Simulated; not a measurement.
## AlAs under a change: x(Mg) = 0.25, 8 atoms, Cm

The reference is AlAs in the zinc blende structure (space group F-43m, No. 216; a = 5.728 Å).

The other end (x = 1) is MgAs in the zinc blende structure (space group F-43m, No. 216; a hypothetical phase, not in the database extracts checked): 28.09 Å³/atom, gap zero; this end may not be an ambient phase.

Perturbation: a fraction x = 0.25 of the Al sites is given to Mg, ordered in a cell of 8 atoms (starting symmetry Cm) and fully relaxed.

Calculations: PBE (plane waves to 420 eV, PAW, scalar-relativistic without spin-orbit coupling). Γ-centred 12×12×7 mesh, Fermi–Dirac width 0.05 eV, for the changed cell.

Volume per atom: 24.44 Å³ (base 23.50 Å³)
Density: 3.44 g/cm³ (base 3.60 g/cm³)
Band gap: zero (base 1.50 eV)
Mixing energy: -0.01 eV/atom (to 0.01 eV only: unlike meshes or grids) (against an end that may be hypothetical)
Deviation of the volume from the linear (Vegard-type) interpolation: -0.8 %
Mean first-shell distances: Al–As 2.479 Å (end compound 2.480 Å), Mg–As 2.632 Å (end compound 2.633 Å)

Each cell is one ordered arrangement of few atoms, which overstates ordering effects compared with a random alloy. Stability against distortions was not tested. All final runs are without spin polarisation. An odd electron count without spin: MgAl3As4 and MgAs.

The program is a quantum-chemistry and plane-wave code.
